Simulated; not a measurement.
Partial pair distribution functions of a relaxed model of amorphous Si₂₄O₃₀C₈N₆H₆, broadened by 0.06 Å; density 2.20 g/cm³. Computed with PBE, scalar-relativistic without spin-orbit coupling (plane waves to 420 eV, PAW).

A CHGNet melt-quench gave the starting glass, which DFT then relaxed. O and N atoms were pushed apart under 1.9 Å during the dynamics, to hinder bonds among them. The hot cell started wider than the set density and was brought back towards it in steps. It is the lowest in DFT energy of 2 quenches. It is a model cell: composition and starting density were chosen by hand, and all elements were melted together. No dispersion term was used. Its density started from a set value of 2.20 and ended at 2.20 g/cm³. The simulated quench (nominally 710 K/ps over its main leg) is rapid and tends to freeze in more defects than a deposited or slowly cooled glass has. Values belong to this one cell and scatter from quench to quench. The volume was held where the preparation left it and the shape relaxed, at a PBE pressure of -1.4 GPa (tension). Stress components on the final sampling reach 1.4 GPa.

| r (Å) | g Si-O | g Si-Si | g O-O | g C-C |
|---|---|---|---|---|
| 1.10 | 0.00 | 0.00 | 0.00 | 0.00 |
| 1.20 | 0.00 | 0.00 | 0.00 | 0.46 |
| 1.30 | 0.00 | 0.00 | 0.00 | 9.86 |
| 1.40 | 0.01 | 0.00 | 0.00 | 16.90 |
| 1.50 | 0.98 | 0.00 | 0.00 | 9.05 |
| 1.60 | 9.80 | 0.00 | 0.00 | 1.80 |
| 1.70 | 11.10 | 0.00 | 0.00 | 0.03 |
| 1.80 | 1.98 | 0.00 | 0.00 | 0.00 |
| 1.90 | 0.31 | 0.00 | 0.00 | 0.00 |
| 2.00 | 0.04 | 0.00 | 0.00 | 0.00 |
| 2.10 | 0.00 | 0.00 | 0.00 | 0.00 |
| 2.20 | 0.00 | 0.03 | 0.01 | 0.00 |
| 2.30 | 0.00 | 0.54 | 0.15 | 0.00 |
| 2.40 | 0.00 | 1.83 | 0.28 | 0.00 |
| 2.50 | 0.00 | 1.40 | 1.18 | 0.01 |
| 2.60 | 0.00 | 0.39 | 4.21 | 0.48 |
| 2.70 | 0.01 | 0.17 | 4.95 | 2.27 |
| 2.80 | 0.13 | 0.50 | 1.89 | 0.68 |
| 2.90 | 0.34 | 1.92 | 0.53 | 0.06 |
| 3.00 | 0.30 | 2.42 | 0.57 | 1.05 |
| 3.10 | 0.71 | 2.40 | 0.32 | 1.45 |
| 3.20 | 0.98 | 2.40 | 0.26 | 0.12 |
| 3.30 | 1.17 | 1.49 | 0.71 | 0.00 |
| 3.40 | 1.20 | 0.45 | 1.04 | 0.00 |
| 3.50 | 1.28 | 0.43 | 0.86 | 0.00 |
| 3.60 | 1.72 | 0.29 | 0.83 | 0.01 |
| 3.70 | 1.63 | 0.33 | 0.93 | 0.54 |
| 3.80 | 1.55 | 0.41 | 0.87 | 2.05 |
| 3.90 | 1.38 | 0.58 | 0.93 | 0.83 |
| 4.00 | 1.30 | 0.81 | 0.89 | 0.03 |
| 4.10 | 1.20 | 1.05 | 0.81 | 0.02 |
| 4.20 | 1.08 | 0.87 | 0.88 | 0.48 |
| 4.30 | 1.07 | 1.12 | 0.85 | 1.26 |
| 4.40 | 0.96 | 1.01 | 0.72 | 1.50 |
| 4.50 | 0.91 | 1.39 | 0.72 | 0.67 |
| 4.60 | 0.76 | 1.51 | 0.77 | 0.03 |
| 4.70 | 0.73 | 1.06 | 1.18 | 0.00 |
| 4.80 | 0.93 | 0.95 | 1.57 | 0.13 |

Within 2.04 Å each Si has 2.50 O neighbours on average.
